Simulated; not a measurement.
# BaSnO3: response to strain

The parent structure is BaSnO3 in the cubic perovskite structure (space group Pm-3m, No. 221; a = 4.1313 Å). Axes: x, y, z lie along the cube axes.

Strains are applied to the cell and any free atomic positions relax; under biaxial strain the out-of-plane vector relaxes too; under stress the whole cell relaxes.

Calculations: r2SCAN, no spin-orbit coupling.

```csv
change,electron mass,shortest interatomic distance,smallest direct gap
base,0.19 mₑ (at Γ),2.066 Å,2.04 eV
"biaxial strain −3.56 %, plane normal [001], relaxed out of plane",0.22 mₑ (at Γ),1.992 Å,2.65 eV
"biaxial strain +0.93 %, plane normal [001], relaxed out of plane",[?],[?],[?]
"biaxial strain −4.05 %, plane normal [111], relaxed out of plane","0.21 mₑ out of plane, 0.23 mₑ in plane (at Γ)",2.030 Å,2.48 eV
isotropic strain +0.15 %,0.19 mₑ (at Γ),2.069 Å,1.98 eV
isotropic strain +2.26 %,0.14 mₑ (at Γ),2.112 Å,1.22 eV
"uniaxial stress, 8 GPa compression along z",0.20 mₑ (at Γ),2.007 Å,2.21 eV
tensor shear ε_xz = −3.65 %,0.19 mₑ (at Γ),2.066 Å,1.71 eV
```

Problem. Some entries are withheld; estimate them.

Solution. 
- biaxial strain +0.93 %, plane normal [001], relaxed out of plane, electron mass: 0.18 mₑ (at Γ)
- biaxial strain +0.93 %, plane normal [001], relaxed out of plane, shortest interatomic distance: 2.054 Å
- biaxial strain +0.93 %, plane normal [001], relaxed out of plane, smallest direct gap: 1.87 eV

Effective masses come from finite differences of ±0.01 Å⁻¹. Beyond what the load breaks, stability against distortions was not tested.
